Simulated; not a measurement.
Band offsets of AlAs less InP at a (10-10) junction, both in the wurtzite type (InP and AlAs held in this type, which need not be the stable form) on the lattice of InP, plain interfaces, from a 4/4 superlattice relaxed at PBE. Every level ran on that geometry; hybrids on coarser meshes.

Methods: PBE (plane waves to 420 eV, PAW); HSE06 (plane waves to 420 eV, PAW). Geometries and values that name no level are of the first. No spin–orbit coupling; PBE gaps are too small against experiment. Its k-point mesh 6×4×1, Fermi–Dirac width 0.01 eV. HSE06 ran on meshes of its own (5×3×3, 4×3×1); its edges and gaps are taken over the mesh and over extra points off it, mostly where PBE has its edges.

| level | valence offset (eV) | conduction offset (eV) | alignment |
|---|---|---|---|
| PBE | +0.09 | – | – |
| HSE06 edges, PBE line-up | (withheld) | (withheld) | – |
| HSE06 | (withheld) | (withheld) | – |

Some entries are withheld; supply them.


- HSE06 edges, PBE line-up, valence offset (eV): +0.08
- HSE06 edges, PBE line-up, conduction offset (eV): +0.63
- HSE06, valence offset (eV): +0.11
- HSE06, conduction offset (eV): +0.66

Against the last row, PBE's valence offset differs by -0.02 eV (PBE less that row).
